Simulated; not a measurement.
Consider this model of amorphous Zr16O32.

```yaml
crystal:
  lattice:
    - [8.49117, 0.00000, 0.00000]
    - [0.00000, 8.49117, 0.00000]
    - [0.00000, 0.00000, 8.49117]
  atoms:
    - { symbol: Zr, position: [0.01750, 0.35588, 0.56759] }
    - { symbol: Zr, position: [0.61428, 0.49349, 0.66994] }
    - { symbol: Zr, position: [0.63796, 0.14956, 0.82894] }
    - { symbol: Zr, position: [0.10764, 0.97668, 0.35220] }
    - { symbol: Zr, position: [0.44462, 0.97541, 0.13893] }
    - { symbol: Zr, position: [0.81863, 0.24956, 0.24037] }
    - { symbol: Zr, position: [0.87761, 0.91248, 0.99438] }
    - { symbol: Zr, position: [0.16173, 0.61661, 0.19621] }
    - { symbol: Zr, position: [0.86399, 0.46451, 0.94418] }
    - { symbol: Zr, position: [0.43893, 0.77573, 0.47306] }
    - { symbol: Zr, position: [0.43508, 0.28174, 0.37172] }
    - { symbol: Zr, position: [0.89670, 0.80179, 0.63814] }
    - { symbol: Zr, position: [0.29127, 0.09744, 0.67575] }
    - { symbol: Zr, position: [0.23271, 0.69467, 0.76897] }
    - { symbol: Zr, position: [0.30045, 0.33461, 0.98916] }
    - { symbol: Zr, position: [0.76028, 0.63594, 0.30568] }
    - { symbol: O, position: [0.21721, 0.72153, 0.40872] }
    - { symbol: O, position: [0.60368, 0.14791, 0.25371] }
    - { symbol: O, position: [0.10171, 0.96088, 0.59303] }
    - { symbol: O, position: [0.04915, 0.83263, 0.85068] }
    - { symbol: O, position: [0.53016, 0.38381, 0.87662] }
    - { symbol: O, position: [0.63922, 0.94984, 0.99750] }
    - { symbol: O, position: [0.04008, 0.58344, 0.67185] }
    - { symbol: O, position: [0.38928, 0.86933, 0.70007] }
    - { symbol: O, position: [0.63321, 0.42957, 0.42396] }
    - { symbol: O, position: [0.22168, 0.25408, 0.48922] }
    - { symbol: O, position: [0.22995, 0.85520, 0.14570] }
    - { symbol: O, position: [0.72960, 0.46056, 0.13887] }
    - { symbol: O, position: [0.39189, 0.57118, 0.62156] }
    - { symbol: O, position: [0.95792, 0.48139, 0.36562] }
    - { symbol: O, position: [0.36725, 0.99938, 0.40670] }
    - { symbol: O, position: [0.91247, 0.69767, 0.10667] }
    - { symbol: O, position: [0.40001, 0.10694, 0.90658] }
    - { symbol: O, position: [0.81216, 0.34295, 0.71329] }
    - { symbol: O, position: [0.91772, 0.81638, 0.39455] }
    - { symbol: O, position: [0.30217, 0.17570, 0.17703] }
    - { symbol: O, position: [0.96076, 0.04884, 0.16720] }
    - { symbol: O, position: [0.92726, 0.17209, 0.43676] }
    - { symbol: O, position: [0.76067, 0.64040, 0.81233] }
    - { symbol: O, position: [0.06441, 0.41311, 0.06709] }
    - { symbol: O, position: [0.79661, 0.98286, 0.74833] }
    - { symbol: O, position: [0.50822, 0.20518, 0.61542] }
    - { symbol: O, position: [0.28190, 0.59025, 0.96536] }
    - { symbol: O, position: [0.16508, 0.27754, 0.78774] }
    - { symbol: O, position: [0.67652, 0.70636, 0.53813] }
    - { symbol: O, position: [0.55826, 0.77742, 0.25865] }
    - { symbol: O, position: [0.34196, 0.46306, 0.23480] }
    - { symbol: O, position: [0.80644, 0.22062, 0.98656] }
```

Methods: PBE, scalar-relativistic without spin-orbit coupling; HSE06, scalar-relativistic without spin-orbit coupling. Neutral PBE cell, which sets geometry, pressure and energy: sampling: a 2×2×2 Γ-centred mesh; Fermi-Dirac width 0.02 eV; no spin polarisation. Exact exchange is cut at the faces of this 8 Å cell, which leaves hybrid gaps a finite-size error.

A CHGNet melt-quench gave the starting glass, which DFT then relaxed. O atoms were pushed apart during the dynamics, to hinder bonds among them. It is the lowest in DFT energy of 2 quenches. It is a model cell: composition and starting density were chosen by hand, and all elements were melted together. No dispersion term was used. Cooling ran many orders faster than in experiment, which tends to leave more defects and strain. Values belong to this one cell and scatter from quench to quench. The volume was free in the relaxation, at fixed shape.

Problem. Give the pressure, the energy against reference phases and the spacing of the highest filled and lowest empty levels.

Solution. 
- Pressure on a 2×2×2 Γ-centred mesh: -0.08 GPa
- Largest force and stress component on that mesh (the relaxation ran on one k-point at (1/4, 1/4, 1/4)): 0.03 eV/Å and 3.7 GPa
- Energy relative to monoclinic ZrO2 (lowest mix at this level among the phases computed, not always the ambient ones): 0.179 eV/atom
- Level gap on a 2×2×2 Γ-centred mesh (PBE): 3.63 eV
- Level gap at the zone centre (PBE): 3.72 eV
- Level gap at the zone centre (HSE06): 5.28 eV
- Distance between the nearest levels spread over more than a fifth of the atoms or a third of the atoms of their main element (six at least) (PBE, zone centre): 3.81 eV

Problem. At PBE and the zone centre, how localised are the states just below and above the Fermi level (participation number: the atoms over which a state spreads)?

Solution. The highest filled state is spread over 9.4 atoms' worth, largest on O27, with weights by element (charge in smoothed Voronoi cells) O 0.95, Zr 0.05. The lowest empty state is spread over 18.1 atoms' worth, largest on Zr16, with weights by element (charge in smoothed Voronoi cells) Zr 0.65, O 0.35.

At PBE the highest filled level is only weakly localised: its 9.4 atoms' worth lies just under a fifth of the 48 atoms, so it is no clear defect state.

Bonds are counted up to Zr-Zr 3.41 Å, Zr-O 2.72 Å, O-O 1.58 Å. Two cations that share two anions don't count as bonded, nor two that share one unless they lie closer than Zr-Zr 3.32 Å.

Added carriers, by PBE, scalar-relativistic without spin-orbit coupling run with an electronic-structure code on one k-point at (1/4, 1/4, 1/4). Charged cells keep the cell fixed and stand in a uniform background, with no image correction, at a width of 0.01 eV; where the count is odd the moment is locked at 1 μB, unless the neutral cell bore moments. Each starts from the undistorted neutral geometry alone. PBE's self-interaction favours spread-out carriers, so it can miss traps that a hybrid finds.

Problem. What happens at PBE when the cell takes an extra electron and the atoms relax?

Solution. Relaxation lowers the charged cell by 0.18 eV. The largest moves are O45 0.19 Å, O30 0.19 Å, Zr16 0.11 Å, Zr7 0.10 Å. The level that holds the added charge spreads over 12.4 atoms' worth, most on Zr16 (weight 0.20): more than a fifth of the atoms, so the carrier stays spread out and is no clear trap at PBE. No bond crosses its cut-off with a change of over 0.15 Å (metal-metal contacts aside). Made neutral again at that geometry, the cell lies +0.54 eV from the neutral start.

Problem. What happens at PBE when the cell takes a hole and the atoms relax?

Solution. Relaxation lowers the charged cell by 0.33 eV. The largest moves are O27 0.20 Å, Zr8 0.18 Å, O17 0.16 Å, O40 0.15 Å. The level that was emptied spreads over 3.0 atoms' worth, most on O27 (weight 0.42): a localised (trapped) carrier, which neighbours of that atom can share. Bonds formed: Zr4-O26, Zr4-O36. Made neutral again at that geometry, the cell lies +1.01 eV from the neutral start.
